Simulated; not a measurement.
Consider InSb in the zinc blende structure (space group F-43m, No. 216; a = 6.556 Å). Axes: x, y, z lie along the cube axes.

Structures relaxed with the program, r2SCAN, PAW, cutoff 500 eV, no spin-orbit coupling.

Base:

Simulated powder pattern, Mo Kα, λ = 0.71073 Å (kinematic, ideal powder, no thermal factors, no anomalous dispersion; the 10 strongest lines at most, above 2 %, up to 2θ = 40°):

| 2θ (°) | I/Imax (%) | hkl |
|---|---|---|
| 10.77 | 100 | (111) |
| 17.64 | 86 | (220) |
| 20.71 | 56 | (311) |
| 25.04 | 16 | (400) |
| 27.33 | 25 | (331) |
| 30.80 | 34 | (422) |
| 32.72 | 18 | (511) |
| 35.71 | 10 | (440) |
| 37.41 | 18 | (531) |

One thing is altered: a pure shear with ε_xy = ε_yx = 0.0200; the atoms relax in the strained cell.

After the change:

Simulated powder pattern, Mo Kα, λ = 0.71073 Å (kinematic, ideal powder, no thermal factors, no anomalous dispersion; the 10 strongest lines at most, above 2 %, up to 2θ = 40°):

| 2θ (°) | d (Å) | I/Imax (%) | hkl |
|---|---|---|---|
| 10.63 | 3.835 | 86 | (111) |
| 10.92 | 3.734 | 88 | (1 -1 1) |
| 17.29 | 2.364 | 26 | (220) |
| 17.64 | 2.317 | 100 | (202) |
| 18.00 | 2.272 | 24 | (2 -2 0) |
| 20.49 | 1.998 | 35 | (311) |
| 20.95 | 1.954 | 30 | (3 -1 1) |
| 25.05 | 1.638 | 28 | (400) |
| 30.39 | 1.356 | 20 | (422) |
| 31.23 | 1.320 | 19 | (4 -2 2) |

The indices refer to the base's conventional cell; one index is shown for lines that coincide. The space group is now Imm2 (No. 44).

Whether these cells are dynamically stable was not tested. The final runs are not spin-polarised.
